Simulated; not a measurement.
Starting geometry of a relaxation of a model of amorphous W$_{30}$N$_{20}$, as a machine-learned potential (CHGNet) left it. It is a model cell: composition and starting density were chosen by hand, and all elements were melted together. Formal charges leave 120 electrons over.

```
CELL_PARAMETERS angstrom
      8.55532     0.00000     0.00000
      0.00000     8.55532     0.00000
      0.00000     0.00000     8.55532
ATOMIC_POSITIONS crystal
  W  0.81863 0.94669 0.29424
  W  0.98745 0.56710 0.78794
  W  0.59343 0.47545 0.03958
  W  0.24635 0.62662 0.99456
  W  0.68658 0.55179 0.65013
  W  0.73935 0.24740 0.24572
  W  0.46406 0.34695 0.45601
  W  0.14852 0.22614 0.74956
  W  0.91865 0.04524 0.62330
  W  0.43327 0.38679 0.80090
  W  0.61650 0.03230 0.88864
  W  0.95006 0.03295 0.98447
  W  0.66525 0.86931 0.58071
  W  0.41972 0.70625 0.41367
  W  0.45934 0.05779 0.27134
  W  0.28655 0.37426 0.19109
  W  0.29631 0.96840 0.96565
  W  0.94807 0.72194 0.48601
  W  0.92240 0.37689 0.50146
  W  0.44050 0.73349 0.77343
  W  0.72013 0.60394 0.32435
  W  0.16918 0.16775 0.42637
  W  0.95791 0.41483 0.12149
  W  0.80949 0.29185 0.81039
  W  0.20172 0.86238 0.62543
  W  0.15086 0.89404 0.26202
  W  0.53404 0.79346 0.09594
  W  0.43382 0.09052 0.62542
  W  0.90448 0.70961 0.08430
  W  0.20378 0.50128 0.54866
  N  0.08789 0.98762 0.79431
  N  0.20753 0.47266 0.80024
  N  0.10486 0.82991 0.03816
  N  0.50577 0.29909 0.21453
  N  0.40399 0.59813 0.17648
  N  0.59926 0.84529 0.33244
  N  0.44126 0.54300 0.61039
  N  0.91206 0.14640 0.40245
  N  0.83627 0.74085 0.69867
  N  0.17680 0.70434 0.41385
  N  0.69265 0.39225 0.45134
  N  0.68761 0.23649 0.00603
  N  0.68474 0.10733 0.67105
  N  0.24327 0.11667 0.17457
  N  0.75380 0.90014 0.04171
  N  0.09885 0.39593 0.33156
  N  0.81092 0.52201 0.94223
  N  0.32059 0.96368 0.44217
  N  0.01113 0.26090 0.95148
  N  0.38834 0.16160 0.85823
```

Method: PBE, scalar-relativistic without spin-orbit coupling (plane waves to 420 eV, PAW). Sampling: one k-point at (1/4, 1/4, 1/4); Fermi-Dirac width 0.1 eV; no spin polarisation. One k-point is coarse where levels lie close to the Fermi energy, as here: forces can move by some tenths of an eV/Å on a denser mesh. The cell may change its volume and shape.

Cut-offs for bonds: W-W 3.04 Å, W-N 2.50 Å, N-N 1.70 Å. Two cations that share two anions don't count as bonded, nor two that share one unless they lie closer than W-W 2.95 Å.

What does the relaxation do?

The energy falls by 73 meV/atom in 22 steps, and the largest force component goes from 1.37 to 0.009 eV/Å. The run converged. The volume changes by +0.2 %, to 627.1 Å³ (the energy change holds a step of up to some meV/atom where a fresh plane-wave basis is taken at the new cell). Stress components of up to 0.1 GPa stay. Mean coordination at one set of cut-offs (metal atoms count anions alone where O, N, F or Cl are present): W 3.33 to 3.27, N 5.00 to 4.90.

How do the atoms move (Å, apart from the cell's own change and a common shift)?


```
atom     dx     dy     dz
----  -----  -----  -----
N42    0.33  -0.55   0.02
N44   -0.01   0.38  -0.26
W26    0.28  -0.33   0.05
N36    0.26  -0.29   0.18
W11   -0.41  -0.06   0.07
W12   -0.39  -0.07  -0.14
W15   -0.16   0.23  -0.29
W17   -0.33   0.12  -0.05
N48    0.23  -0.03  -0.13
W13    0.17  -0.04   0.19
N34    0.14   0.13  -0.17
W25   -0.02   0.21  -0.11
W14    0.12   0.12   0.16
N45   -0.09  -0.20   0.02
W23    0.15   0.05   0.15
N31   -0.18   0.08  -0.08
N38    0.12  -0.09  -0.15
N39   -0.03  -0.15   0.15
N40    0.12  -0.05   0.16
W20   -0.04   0.18   0.10
W22    0.05   0.00  -0.20
W28    0.10   0.08  -0.16
W18    0.09  -0.09   0.14
W10   -0.17   0.08   0.03
N50   -0.11   0.03  -0.16
N33   -0.09   0.16   0.01
W2    -0.12  -0.12  -0.06
N47    0.01  -0.08   0.16
N32   -0.16  -0.03   0.06
W21    0.14  -0.06   0.07
W9    -0.03   0.14  -0.10
W16    0.08   0.14   0.02
W6    -0.02  -0.14  -0.06
N46    0.12  -0.01   0.09
W3    -0.04   0.14  -0.01
N49   -0.13  -0.06   0.05
W19    0.07  -0.09  -0.10
W4    -0.04   0.13   0.01
W27   -0.03   0.05   0.13
W7     0.11   0.02  -0.07
N37   -0.02   0.07   0.09
W24   -0.09  -0.01   0.06
W1    -0.05  -0.09   0.00
W8    -0.04   0.06   0.07
N43   -0.09  -0.01   0.04
W29    0.09  -0.02  -0.02
N41    0.10   0.02   0.00
N35    0.02   0.07   0.03
W5    -0.07   0.00  -0.01
W30    0.06   0.02   0.02
```
